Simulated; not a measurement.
Consider this model of amorphous Al64O94.

```yaml
crystal:
  lattice:
    - [12.39600, -0.00831, 0.03380]
    - [-0.00831, 12.42697, -0.06644]
    - [0.03380, -0.06644, 12.41284]
  atoms:
    - { symbol: Al, position: [0.58487, 0.30259, 0.11575] }
    - { symbol: Al, position: [0.51060, 0.84813, 0.59522] }
    - { symbol: Al, position: [0.30880, 0.50602, 0.12453] }
    - { symbol: Al, position: [0.10134, 0.42219, 0.23652] }
    - { symbol: Al, position: [0.76427, 0.97284, 0.79251] }
    - { symbol: Al, position: [0.77738, 0.76030, 0.82722] }
    - { symbol: Al, position: [0.91495, 0.44084, 0.06917] }
    - { symbol: Al, position: [0.67738, 0.52739, 0.07886] }
    - { symbol: Al, position: [0.57391, 0.43107, 0.50977] }
    - { symbol: Al, position: [0.89883, 0.83780, 0.29607] }
    - { symbol: Al, position: [0.14294, 0.82189, 0.06453] }
    - { symbol: Al, position: [0.20998, 0.60153, 0.62224] }
    - { symbol: Al, position: [0.41123, 0.65192, 0.77144] }
    - { symbol: Al, position: [0.36545, 0.55930, 0.39882] }
    - { symbol: Al, position: [0.92635, 0.07222, 0.31836] }
    - { symbol: Al, position: [0.68849, 0.20099, 0.35627] }
    - { symbol: Al, position: [0.59846, 0.65656, 0.66092] }
    - { symbol: Al, position: [0.33512, 0.90668, 0.19670] }
    - { symbol: Al, position: [0.88242, 0.16205, 0.92349] }
    - { symbol: Al, position: [0.66593, 0.07852, 0.99435] }
    - { symbol: Al, position: [0.57941, 0.75063, 0.04637] }
    - { symbol: Al, position: [0.73696, 0.00253, 0.56357] }
    - { symbol: Al, position: [0.26936, 0.25745, 0.13083] }
    - { symbol: Al, position: [0.74725, 0.76380, 0.48445] }
    - { symbol: Al, position: [0.07290, 0.07513, 0.74856] }
    - { symbol: Al, position: [0.29073, 0.27539, 0.38259] }
    - { symbol: Al, position: [0.78390, 0.57041, 0.62527] }
    - { symbol: Al, position: [0.13108, 0.47199, 0.44881] }
    - { symbol: Al, position: [0.23242, 0.03044, 0.95171] }
    - { symbol: Al, position: [0.28033, 0.21744, 0.81471] }
    - { symbol: Al, position: [0.13039, 0.80898, 0.64902] }
    - { symbol: Al, position: [0.09458, 0.68166, 0.29388] }
    - { symbol: Al, position: [0.46776, 0.77168, 0.27767] }
    - { symbol: Al, position: [0.68874, 0.93719, 0.22262] }
    - { symbol: Al, position: [0.28713, 0.42040, 0.74592] }
    - { symbol: Al, position: [0.10671, 0.60388, 0.04883] }
    - { symbol: Al, position: [0.12749, 0.05015, 0.14516] }
    - { symbol: Al, position: [0.42445, 0.34317, 0.95241] }
    - { symbol: Al, position: [0.87112, 0.68904, 0.07326] }
    - { symbol: Al, position: [0.44742, 0.12627, 0.24568] }
    - { symbol: Al, position: [0.30109, 0.80346, 0.45110] }
    - { symbol: Al, position: [0.08893, 0.21803, 0.50723] }
    - { symbol: Al, position: [0.14022, 0.91462, 0.35706] }
    - { symbol: Al, position: [0.30907, 0.05902, 0.48348] }
    - { symbol: Al, position: [0.92799, 0.89713, 0.63828] }
    - { symbol: Al, position: [0.70368, 0.70808, 0.23423] }
    - { symbol: Al, position: [0.42972, 0.25622, 0.59670] }
    - { symbol: Al, position: [0.97322, 0.67769, 0.49650] }
    - { symbol: Al, position: [0.51287, 0.98127, 0.40113] }
    - { symbol: Al, position: [0.18321, 0.65972, 0.85791] }
    - { symbol: Al, position: [0.00518, 0.25499, 0.13010] }
    - { symbol: Al, position: [0.42352, 0.08643, 0.01239] }
    - { symbol: Al, position: [0.53543, 0.90733, 0.85491] }
    - { symbol: Al, position: [0.69037, 0.23466, 0.57890] }
    - { symbol: Al, position: [0.70409, 0.33828, 0.92743] }
    - { symbol: Al, position: [0.54474, 0.43952, 0.75981] }
    - { symbol: Al, position: [0.08312, 0.39928, 0.88285] }
    - { symbol: Al, position: [0.02536, 0.44392, 0.64374] }
    - { symbol: Al, position: [0.52274, 0.52610, 0.26778] }
    - { symbol: Al, position: [0.36973, 0.73881, 0.01070] }
    - { symbol: Al, position: [0.53326, 0.05744, 0.64642] }
    - { symbol: Al, position: [0.76773, 0.17782, 0.15590] }
    - { symbol: Al, position: [0.90734, 0.15512, 0.57831] }
    - { symbol: Al, position: [0.84461, 0.35496, 0.74786] }
    - { symbol: O, position: [0.22009, 0.94589, 0.47153] }
    - { symbol: O, position: [0.80936, 0.88079, 0.53497] }
    - { symbol: O, position: [0.57742, 0.65768, 0.27768] }
    - { symbol: O, position: [0.60934, 0.62112, 0.00658] }
    - { symbol: O, position: [0.54387, 0.03034, 0.94004] }
    - { symbol: O, position: [0.28452, 0.83956, 0.07234] }
    - { symbol: O, position: [0.65119, 0.53710, 0.57943] }
    - { symbol: O, position: [0.59021, 0.97818, 0.52851] }
    - { symbol: O, position: [0.81972, 0.16764, 0.29066] }
    - { symbol: O, position: [0.56557, 0.19798, 0.63844] }
    - { symbol: O, position: [0.68075, 0.03422, 0.69590] }
    - { symbol: O, position: [0.16652, 0.50420, 0.13789] }
    - { symbol: O, position: [0.57454, 0.88835, 0.30715] }
    - { symbol: O, position: [0.06042, 0.36064, 0.52308] }
    - { symbol: O, position: [0.82155, 0.27677, 0.86606] }
    - { symbol: O, position: [0.62332, 0.75835, 0.55365] }
    - { symbol: O, position: [0.68527, 0.21992, 0.02322] }
    - { symbol: O, position: [0.25745, 0.53671, 0.48853] }
    - { symbol: O, position: [0.00642, 0.35278, 0.99599] }
    - { symbol: O, position: [0.39871, 0.10140, 0.58976] }
    - { symbol: O, position: [0.50526, 0.39064, 0.62831] }
    - { symbol: O, position: [0.49241, 0.93905, 0.72024] }
    - { symbol: O, position: [0.82819, 0.71478, 0.94444] }
    - { symbol: O, position: [0.21581, 0.17359, 0.45852] }
    - { symbol: O, position: [0.33589, 0.22705, 0.25460] }
    - { symbol: O, position: [0.99137, 0.37853, 0.77234] }
    - { symbol: O, position: [0.81526, 0.96039, 0.28935] }
    - { symbol: O, position: [0.02168, 0.12178, 0.20853] }
    - { symbol: O, position: [0.04784, 0.16618, 0.63630] }
    - { symbol: O, position: [0.39111, 0.05374, 0.36556] }
    - { symbol: O, position: [0.18928, 0.37372, 0.35366] }
    - { symbol: O, position: [0.42115, 0.88331, 0.49013] }
    - { symbol: O, position: [0.50067, 0.49777, 0.40885] }
    - { symbol: O, position: [0.47270, 0.73525, 0.67452] }
    - { symbol: O, position: [0.41709, 0.41436, 0.83099] }
    - { symbol: O, position: [0.66918, 0.26588, 0.22420] }
    - { symbol: O, position: [0.65731, 0.31693, 0.46437] }
    - { symbol: O, position: [0.32535, 0.56020, 0.70628] }
    - { symbol: O, position: [0.48320, 0.19760, 0.11163] }
    - { symbol: O, position: [0.68051, 0.39358, 0.79182] }
    - { symbol: O, position: [0.76912, 0.76434, 0.34464] }
    - { symbol: O, position: [0.07343, 0.93715, 0.69497] }
    - { symbol: O, position: [0.41283, 0.02000, 0.14767] }
    - { symbol: O, position: [0.87340, 0.46944, 0.65420] }
    - { symbol: O, position: [0.05474, 0.56897, 0.54508] }
    - { symbol: O, position: [0.39986, 0.29888, 0.46543] }
    - { symbol: O, position: [0.32008, 0.71231, 0.86450] }
    - { symbol: O, position: [0.87565, 0.03242, 0.63630] }
    - { symbol: O, position: [0.13531, 0.68965, 0.72942] }
    - { symbol: O, position: [0.34064, 0.37181, 0.06960] }
    - { symbol: O, position: [0.16256, 0.46835, 0.68107] }
    - { symbol: O, position: [0.46297, 0.74736, 0.13111] }
    - { symbol: O, position: [0.96329, 0.57483, 0.06247] }
    - { symbol: O, position: [0.82009, 0.25818, 0.63895] }
    - { symbol: O, position: [0.21677, 0.13632, 0.06654] }
    - { symbol: O, position: [0.67623, 0.81447, 0.13698] }
    - { symbol: O, position: [0.21012, 0.33818, 0.85266] }
    - { symbol: O, position: [0.90747, 0.79151, 0.16205] }
    - { symbol: O, position: [0.58891, 0.45009, 0.16904] }
    - { symbol: O, position: [0.37639, 0.52071, 0.25309] }
    - { symbol: O, position: [0.98570, 0.10688, 0.85188] }
    - { symbol: O, position: [0.18210, 0.77610, 0.36060] }
    - { symbol: O, position: [0.97600, 0.72592, 0.36324] }
    - { symbol: O, position: [0.85691, 0.86451, 0.76036] }
    - { symbol: O, position: [0.56376, 0.36536, 0.98138] }
    - { symbol: O, position: [0.13085, 0.53447, 0.91229] }
    - { symbol: O, position: [0.11566, 0.71339, 0.15818] }
    - { symbol: O, position: [0.57687, 0.10683, 0.33008] }
    - { symbol: O, position: [0.77738, 0.05841, 0.90684] }
    - { symbol: O, position: [0.73536, 0.66645, 0.72387] }
    - { symbol: O, position: [0.13909, 0.29759, 0.16635] }
    - { symbol: O, position: [0.88705, 0.19055, 0.06819] }
    - { symbol: O, position: [0.77387, 0.43151, 0.02408] }
    - { symbol: O, position: [0.20141, 0.09750, 0.81881] }
    - { symbol: O, position: [0.11398, 0.72906, 0.96156] }
    - { symbol: O, position: [0.08367, 0.54127, 0.32876] }
    - { symbol: O, position: [0.53801, 0.58064, 0.77088] }
    - { symbol: O, position: [0.49227, 0.80374, 0.94125] }
    - { symbol: O, position: [0.74517, 0.12961, 0.49251] }
    - { symbol: O, position: [0.00238, 0.94316, 0.34283] }
    - { symbol: O, position: [0.95878, 0.38229, 0.19561] }
    - { symbol: O, position: [0.00561, 0.78980, 0.57857] }
    - { symbol: O, position: [0.67415, 0.86665, 0.84452] }
    - { symbol: O, position: [0.69764, 0.04582, 0.12812] }
    - { symbol: O, position: [0.23892, 0.74749, 0.57258] }
    - { symbol: O, position: [0.83455, 0.65380, 0.52287] }
    - { symbol: O, position: [0.38648, 0.20741, 0.91491] }
    - { symbol: O, position: [0.19841, 0.96591, 0.23491] }
    - { symbol: O, position: [0.11608, 0.96094, 0.02926] }
    - { symbol: O, position: [0.38965, 0.69853, 0.38932] }
    - { symbol: O, position: [0.77078, 0.60950, 0.15578] }
    - { symbol: O, position: [0.32014, 0.60875, 0.03662] }
    - { symbol: O, position: [0.32143, 0.28210, 0.69209] }
    - { symbol: O, position: [0.97242, 0.15118, 0.44620] }
```

Methods: PBE, scalar-relativistic without spin-orbit coupling; r2SCAN, scalar-relativistic without spin-orbit coupling; HSE06, scalar-relativistic without spin-orbit coupling. Neutral PBE cell, which sets geometry, pressure and energy: sampling: a 2×2×2 Γ-centred mesh; Fermi-Dirac width 0.02 eV; no spin polarisation. The usual formal charges leave 4 electrons over, so the level spacing at the Fermi energy parts defect or band states and needn't be the band gap. Exact exchange is cut at the faces of this 12 Å cell, which leaves hybrid gaps a finite-size error.

Preparation: random packing, a CHGNet melt and quench, and a DFT relaxation. O atoms were pushed apart under 1.9 Å during the dynamics, to hinder bonds among them. The hot cell started wider than the set density and was brought back towards it in steps. It is the lowest in DFT energy of 4 quenches. It is a model cell: composition and starting density were chosen by hand, and all elements were melted together. No dispersion term was used. Its density started from a set value of 2.77 and ended at 2.81 g/cm³. The simulated quench (nominally 190 K/ps over its main leg) is rapid and tends to freeze in more defects than a deposited or slowly cooled glass has. A cell of this size samples the disorder only roughly. Volume and shape were free in the relaxation. Cycles of charging lowered its energy after that relaxation.

Q: Give the pressure, the energy against reference phases and the spacing of the highest filled and lowest empty levels.

A: 
```json
{
 "Pressure on a 2×2×2 Γ-centred mesh": "-0.74 GPa",
 "Largest force and stress component on that mesh (the relaxation ran on the zone centre alone)": "0.08 eV/Å and 1.4 GPa",
 "Energy relative to corundum + fcc Al (lowest mix at this level among the phases computed, not always the ambient ones)": "0.151 eV/atom",
 "Level spacing at the Fermi energy on a 2×2×2 Γ-centred mesh (PBE)": "1.33 eV",
 "Level spacing at the Fermi energy at the zone centre (PBE)": "1.41 eV",
 "Level spacing at the Fermi energy at the zone centre (r2SCAN)": "1.67 eV",
 "Level spacing at the Fermi energy at the zone centre (HSE06)": "2.29 eV",
 "Distance between the nearest levels spread over more than a fifth of the atoms or a third of the atoms of their main element (six at least) (PBE, zone centre)": "4.44 eV"
}
```

Q: At PBE and the zone centre, how localised are the states just below and above the Fermi level (participation number: the atoms over which a state spreads)?

A: The highest filled state is spread over 8.4 atoms' worth, largest on Al18, with weights by element (charge in smoothed Voronoi cells) Al 0.61, O 0.39. The lowest empty state is spread over 126.2 atoms' worth, largest on O101, with weights by element (charge in smoothed Voronoi cells) O 0.59, Al 0.41.

At PBE the levels at the filled edge of the gap are localised (band-tail or defect states), and the nearest spread-out levels lie 4.4 eV apart at the zone centre.

Cut-offs for bonds: Al-Al 2.66 Å, Al-O 2.28 Å, O-O 1.58 Å. Two cations that share two anions don't count as bonded, nor two that share one unless they lie closer than Al-Al 2.59 Å.

Added carriers, by the program with PBE, scalar-relativistic without spin-orbit coupling on the zone centre alone. Charged cells keep the cell fixed and stand in a uniform background, with no image correction, at a width of 0.01 eV; where the count is odd the moment is locked at 1 μB, unless the neutral cell bore moments. Each starts from the undistorted neutral geometry alone. PBE's self-interaction favours spread-out carriers, so it can miss traps that a hybrid finds.

Q: What happens at PBE when the cell takes an extra electron and the atoms relax?

A: Relaxation lowers the charged cell by 0.01 eV. The largest moves are Al54 0.02 Å, O85 0.01 Å, O118 0.01 Å, O101 0.01 Å. The level that holds the added charge spreads over 124.7 atoms' worth, most on Al54 (weight 0.02): a carrier spread over the cell. No bond crosses its cut-off with a change of over 0.15 Å (metal-metal contacts aside). Made neutral again at that geometry, the cell lies +0.01 eV from the neutral start.

Q: What happens at PBE when the cell takes a hole and the atoms relax?

A: Relaxation lowers the charged cell by 1.06 eV. The largest moves are O116 0.63 Å, O122 0.47 Å, Al33 0.43 Å, O156 0.37 Å. The level that was emptied spreads over 108.2 atoms' worth, most on Al18 (weight 0.04). This doesn't make it a free hole: the neutral cell's highest filled level is localised, largest on Al18, and the large moves and changed bonds show a local rearrangement. Bonds broken: Al60-O116. Bonds formed: Al18-O116, Al46-O122. Made neutral again at that geometry, the cell lies +0.54 eV from the neutral start.
